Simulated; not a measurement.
# A computed series for KZnF3: response to strain

Start from KZnF₃ in the cubic perovskite structure (space group Pm-3m, No. 221; a = 4.127 Å).

Strains are applied to the cell and any free atomic positions relax.

All numbers come from PBE (PAW; 420 eV plane waves; no SOC).

Notes on the quantities. energy relative to the base: free energy F.

```csv
variant,smallest direct gap,volume per atom,band gap,energy relative to the base
base,5.22 eV,14.06 Å³,3.71 eV,0 meV/atom
isotropic strain −3.00 %,5.99 eV,12.83 Å³,3.95 eV,+28 meV/atom
isotropic strain −2.40 %,5.83 eV,13.07 Å³,3.91 eV,+17 meV/atom
isotropic strain −1.80 %,5.67 eV,13.32 Å³,3.86 eV,+9.6 meV/atom
isotropic strain −1.20 %,5.52 eV,13.56 Å³,3.81 eV,+4.2 meV/atom
isotropic strain −0.60 %,5.37 eV,13.81 Å³,3.76 eV,+1.1 meV/atom
```

Whether these cells are dynamically stable was not tested. Many cubic perovskites are stable only at high temperature; tilts and polar distortions were not tested.
